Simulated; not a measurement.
# A computed series for Fe: thickness series

Start from Fe in the bcc (W type) structure (space group Im-3m, No. 229; a = 2.832 Å; ferromagnetic). Axes: x, y, z lie along the cube axes.

Free-standing slabs (1 atom(s) a layer) normal to [110] with 15 Å of vacuum; in-plane cell held at bulk.

Calculations: PBE (plane waves to 420 eV, PAW, scalar-relativistic without spin-orbit coupling).

Notes on the quantities. excess energy per area of both faces: slab less bulk energy over the cell's area: twice a surface energy; uncertain by up to 0.2 J/m²; layer's space group: with vacuum.

| variant | thickness between the outermost nuclei | excess energy per area of both faces | layer's space group |
|---|---|---|---|
| 1 layer | – | – | Cmmm (No. 65) |
| 2 layers | 1.97 Å | 4.94 J/m² | Cmme (No. 67) |
| 3 layers | 4.04 Å | 5.0 J/m² | Cmmm (No. 65) |
| 4 layers | 6.02 Å | 5.0 J/m² | Cmme (No. 67) |
| 5 layers | 8.01 Å | (withheld) | Cmmm (No. 65) |
| 6 layers | 9.99 Å | 5.0 J/m² | Cmme (No. 67) |
| 7 layers | 12.00 Å | 5.0 J/m² | Cmmm (No. 65) |

Q: What belongs in the blanks?

A: 
- 5 layers, excess energy per area of both faces: 5.1 J/m²

Other magnetic orders, which the real material may have, were not ruled out. The excess energy carries the mismatch between the slab's and the bulk's meshes. No phonon test of stability was made.

The program is a first-principles code.
